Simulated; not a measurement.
Starting geometry of a relaxation of a model of amorphous B₂₄Te₈₀, as a machine-learned potential (CHGNet) left it. It is a model cell: composition and starting density were chosen by hand, and all elements were melted together.

```yaml
crystal:
  lattice:
    - [14.29923, 0.00000, 0.00000]
    - [0.00000, 14.29923, 0.00000]
    - [0.00000, 0.00000, 14.29923]
  atoms:
    - { symbol: B, position: [0.51297, 0.58692, 0.75444] }
    - { symbol: B, position: [0.79421, 0.05999, 0.44729] }
    - { symbol: B, position: [0.67728, 0.30283, 0.09763] }
    - { symbol: B, position: [0.89904, 0.21164, 0.78392] }
    - { symbol: B, position: [0.94825, 0.38345, 0.66426] }
    - { symbol: B, position: [0.95919, 0.78402, 0.04081] }
    - { symbol: B, position: [0.07635, 0.78683, 0.37629] }
    - { symbol: B, position: [0.88162, 0.32671, 0.75171] }
    - { symbol: B, position: [0.48095, 0.89293, 0.18718] }
    - { symbol: B, position: [0.90123, 0.81560, 0.94166] }
    - { symbol: B, position: [0.54129, 0.70106, 0.72160] }
    - { symbol: B, position: [0.93940, 0.51278, 0.84766] }
    - { symbol: B, position: [0.01175, 0.77383, 0.92969] }
    - { symbol: B, position: [0.86123, 0.10079, 0.76570] }
    - { symbol: B, position: [0.06951, 0.72190, 0.84119] }
    - { symbol: B, position: [0.95991, 0.41700, 0.77890] }
    - { symbol: B, position: [0.57705, 0.75884, 0.62029] }
    - { symbol: B, position: [0.16071, 0.55611, 0.37370] }
    - { symbol: B, position: [0.84834, 0.92295, 0.92593] }
    - { symbol: B, position: [0.87136, 0.87333, 0.04389] }
    - { symbol: B, position: [0.44523, 0.12860, 0.81099] }
    - { symbol: B, position: [0.89333, 0.13419, 0.41236] }
    - { symbol: B, position: [0.03867, 0.30855, 0.62928] }
    - { symbol: B, position: [0.45915, 0.09055, 0.92866] }
    - { symbol: Te, position: [0.01113, 0.51544, 0.98240] }
    - { symbol: Te, position: [0.88158, 0.47466, 0.56738] }
    - { symbol: Te, position: [0.15751, 0.82516, 0.76726] }
    - { symbol: Te, position: [0.06186, 0.55309, 0.49225] }
    - { symbol: Te, position: [0.65071, 0.62712, 0.01211] }
    - { symbol: Te, position: [0.42570, 0.22710, 0.31407] }
    - { symbol: Te, position: [0.47326, 0.85515, 0.33516] }
    - { symbol: Te, position: [0.11650, 0.30741, 0.50190] }
    - { symbol: Te, position: [0.65870, 0.40489, 0.41245] }
    - { symbol: Te, position: [0.17444, 0.27520, 0.99115] }
    - { symbol: Te, position: [0.71660, 0.07515, 0.75022] }
    - { symbol: Te, position: [0.56418, 0.01956, 0.17011] }
    - { symbol: Te, position: [0.21293, 0.58058, 0.63032] }
    - { symbol: Te, position: [0.64267, 0.08418, 0.44838] }
    - { symbol: Te, position: [0.66755, 0.88179, 0.64391] }
    - { symbol: Te, position: [0.89331, 0.28276, 0.38126] }
    - { symbol: Te, position: [0.42625, 0.49170, 0.67899] }
    - { symbol: Te, position: [0.44024, 0.61319, 0.45714] }
    - { symbol: Te, position: [0.28213, 0.42643, 0.93163] }
    - { symbol: Te, position: [0.55402, 0.21636, 0.74895] }
    - { symbol: Te, position: [0.88927, 0.74966, 0.59945] }
    - { symbol: Te, position: [0.72480, 0.23946, 0.96668] }
    - { symbol: Te, position: [0.81504, 0.51907, 0.33544] }
    - { symbol: Te, position: [0.35604, 0.75061, 0.97176] }
    - { symbol: Te, position: [0.44930, 0.14512, 0.50175] }
    - { symbol: Te, position: [0.94537, 0.65727, 0.12091] }
    - { symbol: Te, position: [0.06931, 0.81464, 0.52502] }
    - { symbol: Te, position: [0.33883, 0.48472, 0.11076] }
    - { symbol: Te, position: [0.10369, 0.38675, 0.74596] }
    - { symbol: Te, position: [0.67588, 0.64053, 0.26424] }
    - { symbol: Te, position: [0.06068, 0.19077, 0.21961] }
    - { symbol: Te, position: [0.31877, 0.73642, 0.57709] }
    - { symbol: Te, position: [0.93227, 0.24509, 0.92602] }
    - { symbol: Te, position: [0.76665, 0.79163, 0.88153] }
    - { symbol: Te, position: [0.93945, 0.74181, 0.32330] }
    - { symbol: Te, position: [0.75927, 0.42006, 0.15001] }
    - { symbol: Te, position: [0.20987, 0.32748, 0.24137] }
    - { symbol: Te, position: [0.96223, 0.64246, 0.76212] }
    - { symbol: Te, position: [0.48554, 0.86593, 0.55659] }
    - { symbol: Te, position: [0.28119, 0.08292, 0.29923] }
    - { symbol: Te, position: [0.04768, 0.90161, 0.28016] }
    - { symbol: Te, position: [0.93140, 0.97147, 0.80647] }
    - { symbol: Te, position: [0.69652, 0.82286, 0.34111] }
    - { symbol: Te, position: [0.29584, 0.24393, 0.57775] }
    - { symbol: Te, position: [0.50941, 0.40047, 0.27006] }
    - { symbol: Te, position: [0.19711, 0.70232, 0.33303] }
    - { symbol: Te, position: [0.74211, 0.36667, 0.73455] }
    - { symbol: Te, position: [0.03369, 0.07965, 0.44209] }
    - { symbol: Te, position: [0.41051, 0.00883, 0.72574] }
    - { symbol: Te, position: [0.47200, 0.60420, 0.25558] }
    - { symbol: Te, position: [0.66289, 0.19995, 0.20602] }
    - { symbol: Te, position: [0.66389, 0.60609, 0.72023] }
    - { symbol: Te, position: [0.41128, 0.18268, 0.04151] }
    - { symbol: Te, position: [0.49561, 0.79512, 0.82447] }
    - { symbol: Te, position: [0.83512, 0.04943, 0.29701] }
    - { symbol: Te, position: [0.22969, 0.00080, 0.47287] }
    - { symbol: Te, position: [0.10407, 0.83782, 0.03217] }
    - { symbol: Te, position: [0.58812, 0.02075, 0.96297] }
    - { symbol: Te, position: [0.24265, 0.65550, 0.10535] }
    - { symbol: Te, position: [0.99517, 0.16660, 0.67186] }
    - { symbol: Te, position: [0.12386, 0.08328, 0.05818] }
    - { symbol: Te, position: [0.93497, 0.31715, 0.13334] }
    - { symbol: Te, position: [0.52331, 0.78480, 0.08870] }
    - { symbol: Te, position: [0.34143, 0.00640, 0.97678] }
    - { symbol: Te, position: [0.55605, 0.33773, 0.01037] }
    - { symbol: Te, position: [0.20255, 0.64402, 0.84225] }
    - { symbol: Te, position: [0.80834, 0.52092, 0.92631] }
    - { symbol: Te, position: [0.87227, 0.02509, 0.04256] }
    - { symbol: Te, position: [0.54908, 0.36915, 0.56667] }
    - { symbol: Te, position: [0.35774, 0.25032, 0.77946] }
    - { symbol: Te, position: [0.15966, 0.10943, 0.86496] }
    - { symbol: Te, position: [0.20925, 0.00587, 0.67602] }
    - { symbol: Te, position: [0.50019, 0.54300, 0.89841] }
    - { symbol: Te, position: [0.28892, 0.48090, 0.40800] }
    - { symbol: Te, position: [0.32885, 0.90513, 0.20396] }
    - { symbol: Te, position: [0.63866, 0.66270, 0.51937] }
    - { symbol: Te, position: [0.83516, 0.93723, 0.52912] }
    - { symbol: Te, position: [0.78456, 0.20430, 0.52817] }
    - { symbol: Te, position: [0.76504, 0.84366, 0.14513] }
    - { symbol: Te, position: [0.09098, 0.48451, 0.25786] }
```

Calculation: PBE, scalar-relativistic without spin-orbit coupling, PAW (unnamed code default set, large-core Te) (plane waves to 420 eV). Sampling: the zone centre alone; Fermi-Dirac width 0.05 eV; no spin polarisation. One k-point is coarse where levels lie close to the Fermi energy, as here: forces can move by some tenths of an eV/Å on a denser mesh. The cell is held.

Cut-offs for bonds: B-B 2.06 Å, B-Te 2.66 Å, Te-Te 3.20 Å.

Task: What does the relaxation do?

Result: The energy falls by 181 meV/atom in 65 steps, and the largest force component goes from 1.78 to 0.027 eV/Å. Self-consistency was reached. Stress components of up to 2.4 GPa stay. Mean coordination at one set of cut-offs (metal atoms count anions alone where O, N, F or Cl are present): B 4.29 to 4.29, Te 2.66 to 2.79. A later run seeded with moments lost them.

Task: How do the atoms move (Å, apart from the cell's own change and a common shift)?

Result: 
```json
[
 {"atom": "Te74", "dx": "-0.42", "dy": "1.57", "dz": "-2.96"},
 {"atom": "Te67", "dx": "-1.45", "dy": "-1.58", "dz": "-0.52"},
 {"atom": "Te54", "dx": "-0.97", "dy": "-0.83", "dz": "-1.61"},
 {"atom": "Te33", "dx": "-1.54", "dy": "1.01", "dz": "-0.49"},
 {"atom": "Te80", "dx": "0.59", "dy": "-1.56", "dz": "0.60"},
 {"atom": "Te87", "dx": "-0.35", "dy": "1.71", "dz": "0.06"},
 {"atom": "Te85", "dx": "-1.73", "dy": "-0.11", "dz": "0.05"},
 {"atom": "Te36", "dx": "-0.49", "dy": "0.42", "dz": "1.55"},
 {"atom": "Te56", "dx": "-0.61", "dy": "0.43", "dz": "1.46"},
 {"atom": "Te86", "dx": "-0.43", "dy": "-1.36", "dz": "0.71"},
 {"atom": "Te68", "dx": "1.36", "dy": "0.16", "dz": "-0.77"},
 {"atom": "Te102", "dx": "0.26", "dy": "1.52", "dz": "-0.30"},
 {"atom": "Te92", "dx": "-1.22", "dy": "-0.78", "dz": "0.52"},
 {"atom": "Te49", "dx": "0.51", "dy": "-1.36", "dz": "0.20"},
 {"atom": "Te77", "dx": "0.60", "dy": "1.17", "dz": "-0.65"},
 {"atom": "Te29", "dx": "-0.43", "dy": "1.01", "dz": "-0.96"},
 {"atom": "Te42", "dx": "-1.01", "dy": "0.81", "dz": "0.64"},
 {"atom": "Te63", "dx": "0.98", "dy": "-0.15", "dz": "-1.01"},
 {"atom": "B17", "dx": "-1.01", "dy": "-0.54", "dz": "-0.77"},
 {"atom": "Te72", "dx": "0.13", "dy": "-1.08", "dz": "0.84"},
 {"atom": "Te48", "dx": "-0.17", "dy": "0.79", "dz": "-1.07"},
 {"atom": "Te64", "dx": "-0.34", "dy": "-0.29", "dz": "1.25"},
 {"atom": "Te51", "dx": "-0.50", "dy": "-1.21", "dz": "0.05"},
 {"atom": "Te60", "dx": "0.86", "dy": "0.11", "dz": "-0.92"},
 {"atom": "Te101", "dx": "0.31", "dy": "0.19", "dz": "1.19"},
 {"atom": "Te31", "dx": "-0.85", "dy": "-0.81", "dz": "-0.36"},
 {"atom": "Te37", "dx": "-0.17", "dy": "-0.22", "dz": "1.19"},
 {"atom": "Te90", "dx": "0.14", "dy": "-0.03", "dz": "1.21"},
 {"atom": "Te89", "dx": "0.64", "dy": "0.86", "dz": "-0.52"},
 {"atom": "Te38", "dx": "0.92", "dy": "0.75", "dz": "0.01"},
 {"atom": "Te103", "dx": "-0.53", "dy": "-0.91", "dz": "-0.50"},
 {"atom": "Te104", "dx": "-0.99", "dy": "-0.57", "dz": "0.22"},
 {"atom": "Te99", "dx": "-0.70", "dy": "0.91", "dz": "0.19"},
 {"atom": "Te40", "dx": "0.86", "dy": "-0.72", "dz": "0.12"},
 {"atom": "B24", "dx": "0.18", "dy": "0.91", "dz": "-0.64"},
 {"atom": "Te66", "dx": "0.02", "dy": "0.57", "dz": "0.95"},
 {"atom": "B14", "dx": "-0.33", "dy": "0.45", "dz": "0.95"},
 {"atom": "B9", "dx": "-0.70", "dy": "0.60", "dz": "0.61"},
 {"atom": "Te82", "dx": "0.03", "dy": "1.04", "dz": "0.19"},
 {"atom": "Te94", "dx": "0.31", "dy": "0.58", "dz": "-0.83"},
 {"atom": "Te44", "dx": "0.85", "dy": "0.13", "dz": "-0.55"},
 {"atom": "Te93", "dx": "0.37", "dy": "-0.49", "dz": "-0.81"},
 {"atom": "Te41", "dx": "-0.53", "dy": "0.24", "dz": "-0.82"},
 {"atom": "B21", "dx": "0.45", "dy": "0.65", "dz": "-0.62"},
 {"atom": "Te79", "dx": "0.02", "dy": "-0.75", "dz": "0.63"},
 {"atom": "Te75", "dx": "0.40", "dy": "0.88", "dz": "-0.17"},
 {"atom": "Te55", "dx": "0.47", "dy": "-0.73", "dz": "0.46"},
 {"atom": "Te46", "dx": "0.64", "dy": "-0.74", "dz": "0.07"},
 {"atom": "Te69", "dx": "0.08", "dy": "-0.54", "dz": "-0.81"},
 {"atom": "Te59", "dx": "-0.82", "dy": "-0.44", "dz": "-0.22"},
 {"atom": "B7", "dx": "-0.80", "dy": "-0.51", "dz": "-0.03"},
 {"atom": "Te88", "dx": "0.24", "dy": "0.58", "dz": "-0.71"},
 {"atom": "Te71", "dx": "0.44", "dy": "0.53", "dz": "0.61"},
 {"atom": "Te25", "dx": "0.89", "dy": "-0.08", "dz": "0.22"},
 {"atom": "B3", "dx": "0.52", "dy": "0.27", "dz": "-0.71"},
 {"atom": "B22", "dx": "0.40", "dy": "-0.64", "dz": "0.47"},
 {"atom": "Te45", "dx": "-0.69", "dy": "-0.10", "dz": "-0.54"},
 {"atom": "Te57", "dx": "0.63", "dy": "0.57", "dz": "-0.08"},
 {"atom": "Te83", "dx": "-0.29", "dy": "0.75", "dz": "0.20"},
 {"atom": "Te52", "dx": "-0.38", "dy": "0.06", "dz": "0.72"},
 {"atom": "B2", "dx": "0.45", "dy": "-0.17", "dz": "0.66"},
 {"atom": "B1", "dx": "-0.66", "dy": "0.15", "dz": "-0.42"},
 {"atom": "Te97", "dx": "-0.69", "dy": "0.20", "dz": "-0.34"},
 {"atom": "B11", "dx": "-0.57", "dy": "0.01", "dz": "-0.53"},
 {"atom": "Te96", "dx": "0.39", "dy": "0.55", "dz": "-0.39"},
 {"atom": "Te62", "dx": "0.73", "dy": "-0.08", "dz": "0.16"},
 {"atom": "Te58", "dx": "0.44", "dy": "0.02", "dz": "-0.59"},
 {"atom": "Te98", "dx": "-0.21", "dy": "-0.05", "dz": "-0.70"},
 {"atom": "B16", "dx": "0.51", "dy": "-0.14", "dz": "0.49"},
 {"atom": "Te26", "dx": "0.34", "dy": "0.08", "dz": "0.63"},
 {"atom": "Te65", "dx": "-0.19", "dy": "0.00", "dz": "0.69"},
 {"atom": "B12", "dx": "0.65", "dy": "-0.01", "dz": "0.28"},
 {"atom": "Te34", "dx": "0.23", "dy": "-0.46", "dz": "0.48"},
 {"atom": "Te95", "dx": "0.58", "dy": "0.22", "dz": "-0.33"},
 {"atom": "Te53", "dx": "0.59", "dy": "-0.29", "dz": "0.24"},
 {"atom": "Te78", "dx": "0.43", "dy": "0.28", "dz": "-0.47"},
 {"atom": "Te81", "dx": "-0.14", "dy": "0.41", "dz": "0.53"},
 {"atom": "Te47", "dx": "0.59", "dy": "0.06", "dz": "0.34"},
 {"atom": "B18", "dx": "-0.52", "dy": "-0.35", "dz": "-0.27"},
 {"atom": "Te70", "dx": "-0.62", "dy": "-0.27", "dz": "-0.08"},
 {"atom": "B5", "dx": "0.53", "dy": "-0.18", "dz": "0.39"},
 {"atom": "Te28", "dx": "0.39", "dy": "-0.46", "dz": "0.28"},
 {"atom": "Te76", "dx": "-0.52", "dy": "-0.34", "dz": "-0.16"},
 {"atom": "Te27", "dx": "-0.30", "dy": "0.48", "dz": "0.31"},
 {"atom": "B20", "dx": "-0.11", "dy": "-0.57", "dz": "0.13"},
 {"atom": "Te43", "dx": "0.27", "dy": "-0.43", "dz": "0.30"},
 {"atom": "B15", "dx": "0.33", "dy": "0.14", "dz": "0.44"},
 {"atom": "Te30", "dx": "-0.31", "dy": "-0.36", "dz": "-0.30"},
 {"atom": "Te100", "dx": "-0.16", "dy": "-0.52", "dz": "-0.10"},
 {"atom": "B8", "dx": "0.38", "dy": "0.01", "dz": "0.40"},
 {"atom": "Te73", "dx": "0.30", "dy": "0.30", "dz": "-0.30"},
 {"atom": "Te84", "dx": "0.39", "dy": "-0.23", "dz": "0.21"},
 {"atom": "Te91", "dx": "0.38", "dy": "0.26", "dz": "-0.17"},
 {"atom": "Te50", "dx": "0.31", "dy": "-0.31", "dz": "0.15"},
 {"atom": "Te61", "dx": "-0.11", "dy": "-0.09", "dz": "-0.38"},
 {"atom": "B19", "dx": "-0.06", "dy": "-0.27", "dz": "0.27"},
 {"atom": "B23", "dx": "0.28", "dy": "-0.19", "dz": "0.18"},
 {"atom": "B13", "dx": "0.20", "dy": "0.12", "dz": "0.30"},
 {"atom": "Te39", "dx": "0.11", "dy": "-0.28", "dz": "-0.02"},
 {"atom": "B6", "dx": "0.05", "dy": "-0.19", "dz": "0.21"},
 {"atom": "Te32", "dx": "0.25", "dy": "0.08", "dz": "0.10"},
 {"atom": "B10", "dx": "0.19", "dy": "-0.11", "dz": "0.12"},
 {"atom": "B4", "dx": "0.17", "dy": "-0.01", "dz": "0.04"},
 {"atom": "Te35", "dx": "0.07", "dy": "-0.09", "dz": "0.01"}
]
```
